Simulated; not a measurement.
Base system: Rh in the fcc (Cu type) structure (space group Fm-3m, No. 225; a = 3.802 Å; relaxed with 0.1 eV smearing). Axes: x, y, z lie along the cube axes.

Structures relaxed with r2SCAN, spin-orbit coupling left out.

Base:

Simulated powder pattern, Cu Kα1, λ = 1.54056 Å (kinematic, ideal powder, no thermal factors, no anomalous dispersion; the 14 strongest lines at most, above 2 %, up to 2θ = 90°):

| 2θ (°) | I/Imax (%) | hkl |
|---|---|---|
| 41.09 | 100 | (111) |
| 47.81 | 48 | (200) |
| 69.93 | 29 | (220) |
| 84.45 | 35 | (311) |
| 89.16 | 11 | (222) |

Modification: compressive biaxial strain of 1.25 % in the plane normal to [111], as in epitaxy on a mismatched substrate; the out-of-plane cell vector and the atoms relax.

Q: How do the reflections move or split?

A: 
Simulated powder pattern, Cu Kα1, λ = 1.54056 Å (kinematic, ideal powder, no thermal factors, no anomalous dispersion; the 14 strongest lines at most, above 2 %, up to 2θ = 90°):

| 2θ (°) | d (Å) | I/Imax (%) | hkl |
|---|---|---|---|
| 40.79 | 2.210 | 35 | (111) |
| 41.54 | 2.172 | 100 | (1 1 -1) |
| 48.13 | 1.889 | 64 | (200) |
| 69.90 | 1.345 | 20 | (220) |
| 70.95 | 1.327 | 19 | (2 0 -2) |
| 84.22 | 1.149 | 12 | (311) |
| 85.21 | 1.138 | 24 | (3 1 -1) |
| 85.71 | 1.133 | 12 | (1 1 -3) |
| 88.37 | 1.105 | 3.7 | (222) |

The indices refer to the base's conventional cell; one index is shown for lines that coincide. The (222) line splits too: its stronger part, (2 2 -2), moves just past 90° and so is missing from the table. The space group is now R-3m (No. 166).

Whether these cells are dynamically stable was not tested. The final runs are not spin-polarised.
